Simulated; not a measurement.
Start from HfS$_{2}$ in the CdI2 type structure (space group P-3m1, No. 164; a = 3.606 Å, c = 5.768 Å; layered, stacked along the Cartesian z axis). Axes: x lies along a and z along c of the hexagonal cell.

Computed with PBE-D3(BJ), no SOC.

Before the change:

- Band gap: 0.85 eV
- Smallest direct gap: 1.81 eV

Modification: uniaxial strain ε_xx = +2.50 %, all other strain components held at zero; the atoms relax in the strained cell.

Task: Estimate the effect on the band gap.

Result: The band gap grows by 0.07 eV (0.85 eV → 0.92 eV).

Task: Estimate the effect on the stress.

Result: The stress (xx, yy, zz, yz, xz, xy; compression positive) is (-3.36, -0.64, -0.19, 0.08, 0.00, 0.00) GPa.

Task: Predict the new energy relative to the base.

Result: The energy increases by 5.8 meV/atom.

Task: How does this affect the largest internal atomic displacement?

Result: The largest internal atomic displacement amounts to 0.022 Å.

Task: What does the calculation give for the smallest direct gap after the change?

Result: The smallest direct gap shrinks by 0.11 eV to 1.70 eV.

With Hf present, leaving out spin-orbit coupling can change the band edges. Whether these cells are dynamically stable was not tested.
